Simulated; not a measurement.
Worked example: relaxation of cell and atoms of GeTe (R3m, 2 atoms in the cell).

Level of theory: PBE, PAW files (plane waves).

The change in words: atoms on their sites; basis.ecutwfc: 30.9 Ry → 26.1 Ry; relax: default → cell and atoms. Reference geometry:
```
CELL_PARAMETERS angstrom
      2.10078     1.21288     3.69006
     -2.10078     1.21288     3.69006
      0.00000    -2.42577     3.69006
ATOMIC_POSITIONS crystal
  Ge 0.99675 0.99675 0.99675
  Te 0.52878 0.52878 0.52878
```

Reference input (self-consistent single point, DFT, PBE, plane waves, PAW files): basis.ecutwfc = 30.9 Ry; kpoints.mp_grid.grid = 7 7 7; hamiltonian.xc = pbe; hamiltonian.pseudopotentials = {kind: paw} (the program's default PAW files); scf.occupations.method = fixed. This run's input differs from it in these lines:

Input:
```diff
@@ -6,6 +6,6 @@
   atoms:
-    - { symbol: Ge, position: [0.996747, 0.996747, 0.996747] }
+    - { symbol: Ge, position: [0.992230, 0.992230, 0.992230] }
     - { symbol: Te, position: [0.528777, 0.528777, 0.528777] }
 basis:
-  ecutwfc: 30.9 Ry
+  ecutwfc: 26.1 Ry
 kpoints:
@@ -17,2 +17,4 @@
   occupations: { method: fixed }
+relax:
+  cell: {}
 output:
```

Log, with long lists cut:

```
   [... SCF lines of the steps left out ...]
relax step   1: F+E_penalty+E_count = -11275.22751006 eV  Δ(F+E_penalty+E_count) = +0.000e0 eV  max|allowed force component| = 1.400e-1 eV/Å  Δτ_max = 0.0000 Å  P = +0.582 GPa  Ω = 56.414 Å³  (7 SCF iters, dr2 threshold 1.00e-7 eV, accepted)
relax step   2: F+E_penalty+E_count = -11275.22966288 eV  Δ(F+E_penalty+E_count) = -2.153e-3 eV  max|allowed force component| = 5.010e-2 eV/Å  Δτ_max = 0.0217 Å  P = -0.369 GPa  Ω = 56.978 Å³  energy of the carried Pulay correction = -4.375e-4 eV  [...]
   [... lines left out ...]
relax step   5: F+E_penalty+E_count = -11275.23138615 eV  Δ(F+E_penalty+E_count) = -1.327e-4 eV  max|allowed force component| = 7.334e-4 eV/Å  Δτ_max = 0.0034 Å  P = -0.001 GPa  Ω = 56.397 Å³  energy of the carried Pulay correction = +1.339e-5 eV  [...]
relax step   6: F+E_penalty+E_count = -11275.23142165 eV  Δ(F+E_penalty+E_count) = -3.550e-5 eV  max|allowed force component| = 7.349e-4 eV/Å  Δτ_max = 0.0000 Å  P = -0.001 GPa  Ω = 56.397 Å³  stress off target by 3.29e-2 GPa  SCF on the basis [...]
basis re-selected at this cell: Δ(F+E_penalty+E_count) = -3.550e-5 eV, ΔP = +0.000 GPa vs the last step
the relaxation is at rest under the 6 symmetry operations that the run kept from its start: a minimum is not shown …
Free energy (F): -11275.231422 eV
Internal energy: -11275.231422 eV  (E = F + TS)
E sigma→0 (E₀):  -11275.231422 eV
Fermi energy:    8.493239 eV
--- Forces (eV/Å), atoms counted from 1 ---
  atom   1  Ge     0.00000000     0.00000000    -0.00073491
  atom   2  Te     0.00000000    -0.00000000     0.00073494
   [... lines left out ...]
  cell:  # Å, volume = 56.3966 Å³
    - [2.1130193285812253, 1.2199521134682059, 3.646323495967703]
    - [-2.1130193285812253, 1.2199521134682059, 3.646323495967703]
    - [2.356277531625299e-33, -2.439904721009549, 3.6463233306654033]
  atoms:
    - { symbol: Ge, position: [0.9943660147760566, 0.9943660147760566, 0.9943660147760568] }
    - { symbol: Te, position: [0.526640985223943, 0.526640985223943, 0.5266409852239431] }
```

The run converged. 

Summary of the result:
- Free energy E − TS (on the zero of these files): -11275.2314 eV
- Top of the valence band (on the code's own zero): 8.49 eV
- Gap on the k-point mesh: 0.81 eV
- Pressure: 0.00 GPa
- Final cell: a = 4.387 Å, b = 4.387 Å, c = 4.387 Å, α = 57.58°, β = 57.58°, γ = 57.58°
- Final volume per atom: 28.20 Å³
- Relaxation steps: 6

The starting cell comes from a database of computed structures (which also holds hypothetical and non-ambient phases and stackings), without a prior relaxation at this level. Its lattice was rescaled by up to half a per cent. Spin-orbit coupling is off. The relaxation keeps the symmetry of its start, so its end need not be a minimum. The program's pressure includes its estimate of the finite-basis (Pulay) stress. The cutoff lies below the one recommended for these files.
